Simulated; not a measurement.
**As: Rh on a As site, symmetric start**

Take a 12-atom supercell of As in the A7 type structure (space group R-3m, No. 166; a = 3.783 Å, c = 10.109 Å (hexagonal axes); layered) at its relaxed geometry as the base.

Perturbation: one As atom is replaced by Rh, atoms relaxed at fixed cell.

The values are results of PBE-D3(BJ), spin-orbit coupling left out, not measurements. k-mesh 4×4×4 (Γ-centred); smearing 0.05 eV (Fermi–Dirac).

The energy gained by relaxation comes out as 0.54 eV and the largest displacement of a host atom from its site in the perfect cell comes out as 0.21 Å.

Final structure:

```xyz
12
Lattice="5.6752 1.0922 3.3698 -5.6752 1.0922 3.3698 -1.8917 -5.4610 3.3698" Properties=species:S:1:pos:R:3 pbc="T T T"
Rh    -3.7889    -2.2059     5.9083
As    -0.0245    -0.0018     2.2224
As    -0.0142    -2.1534     5.6834
As    -1.8500     1.0876     5.7372
As     3.7917    -2.1499     5.7154
As     1.8731     1.0499     5.5414
As    -3.7904    -4.2123     4.4658
As    -5.5395    -1.1835     4.5020
As     0.1457    -4.3025     4.3488
As    -2.0377    -1.1511     4.5066
As    -2.0122    -3.2018     7.7075
As     1.8964    -1.2347     4.3171
```

Cost of the whole job for the changed cell (relaxation, final SCF and bands): around 10 core-minutes (rough).

The cell is small, so the values are those of an ordered compound at a high defect concentration; dilute-limit values will differ. A case with no gap was solved on a k-mesh chosen for an insulator, which is coarse for it. The defect started on the symmetric site and kept its symmetry, so it may sit on a saddle. All final runs are without spin polarisation. The defect cell is not spin-polarised.
